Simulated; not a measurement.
A set of related cells and their density of states at the Fermi level.

Cell A: Ag (fcc, Fm-3m), 1 atom in the cell, k-point mesh 26×26×26 on the run's own vectors.
```cif
data_Ag
_chemical_formula_sum 'Ag1'
_space_group_name_H-M_alt 'P 1'
_space_group_IT_number 1
_cell_length_a 2.87989
_cell_length_b 2.87989
_cell_length_c 2.87989
_cell_angle_alpha 60.000
_cell_angle_beta 60.000
_cell_angle_gamma 60.000
loop_
_space_group_symop_operation_xyz
  'x, y, z'
loop_
_atom_site_label
_atom_site_type_symbol
_atom_site_fract_x
_atom_site_fract_y
_atom_site_fract_z
_atom_site_occupancy
Ag1 Ag 0.00000 0.00000 0.00000 1
```

Cell B: Al (fcc, Fm-3m), 1 atom in the cell, k-point mesh 26×26×26 on the run's own vectors.
```
Al
1.0
    0.00000     1.99171     1.99171
    1.99171     0.00000     1.99171
    1.99171     1.99171     0.00000
Al
1
Direct
  0.00000   0.00000   0.00000
```

Cell C: Pb (fcc, Fm-3m), 1 atom in the cell, k-point mesh 20×20×20 on the run's own vectors.
```xyz
1
Lattice="0.0000 2.4796 2.4796 2.4796 0.0000 2.4796 2.4796 2.4796 0.0000" Properties=species:S:1:pos:R:3 pbc="T T T"
Pb     0.0000     0.0000     0.0000
```

Cell D: Fe (bcc, Im-3m), 1 atom in the cell; spin state with PBE: net moment 2.1 μB a cell, k-point mesh 30×30×30 on the run's own vectors.
```
CELL_PARAMETERS angstrom
     -1.40335     1.40335     1.40335
      1.40335    -1.40335     1.40335
      1.40335     1.40335    -1.40335
ATOMIC_POSITIONS crystal
  Fe 0.00000 0.00000 0.00000
```

Plane-wave PAW calculations with the program, its default PAW set, cutoff 420 eV, 500 eV for r2SCAN. The structures are at rest with PBE+D3(BJ); other levels are single points on them. Neutral cells; Fermi-Dirac smearing of at most 0.10 eV in the solids, energies taken to zero width. The lattices are those relaxed with PBE+D3(BJ), so at other levels the solids can be strained, which adds to the spread. The runs are scalar-relativistic, without spin-orbit coupling. Spin states are those reached from the starting moments, not proven ground states. A dispersion term ran beside these levels; it doesn't touch the electrons. Cell D has a net moment of 2.6 μB with r2SCAN and 2.1 μB with PBE. Both spins, broadened by a Gaussian of 0.2 eV on the run's mesh.

### Question
What does r2SCAN give for the density of states at the Fermi level of each cell (states/eV per atom)?

### Answer
| cell | r2SCAN |
|---|---|
| A | 0.23 |
| B | 0.34 |
| C | 0.48 |
| D | 0.72 |

With r2SCAN the value is lowest for A and highest for D.

### Question
How do the other levels compare?

### Answer
```csv
system,PBE
A,0.24
B,0.37
C,0.50
D,0.93
```

With PBE the value is lowest for A and highest for D.
